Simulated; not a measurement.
**Effect of 5 layers on Hf**

Start from Hf in the hcp (Mg type) structure (space group P6_3/mmc, No. 194; a = 3.204 Å, c = 5.069 Å). Axes: x lies along a and z along c of the hexagonal cell.

Perturbation: a free-standing slab of 5 layers (5 atoms, 1 a layer) is cut normal to the z axis, with 15 Å of vacuum and the in-plane cell held at bulk.

Method: PBE, no spin-orbit coupling, earlier PAW set. k-mesh 17×17×1 (Γ-centred); smearing 0.05 eV (Fermi–Dirac), for the changed cell.

The layer's space group (with vacuum) amounts to P-6m2 (No. 187) and the shortest interatomic distance falls by 0.1314 Å, from 3.138 Å to 3.006 Å. The band gap remains zero and the excess energy per area of both faces (slab less bulk energy over the cell's area: twice a surface energy) is 3.5 J/m² (uncertain by up to 0.09 J/m²). The thickness between the outermost nuclei comes out as 9.92 Å and the change of the spacing d12 from its bulk value of 2.534 Å is -6.5 %. The change of the spacing d23 from its bulk value of 2.534 Å comes out as +2.1 %.

Final structure:

```
CELL_PARAMETERS angstrom
      3.20412     0.00000     0.00000
      1.60206     2.77485     0.00000
      0.00000     0.00000    25.13789
ATOMIC_POSITIONS crystal
  Hf 0.66667 0.66667 0.30278
  Hf 0.33333 0.33333 0.39705
  Hf 0.66667 0.66667 0.50000
  Hf 0.33333 0.33333 0.60295
  Hf 0.66667 0.66667 0.69722
```

The excess energy carries the mismatch between the slab's and the bulk's meshes. Whether these cells are dynamically stable was not tested. The final runs are not spin-polarised.
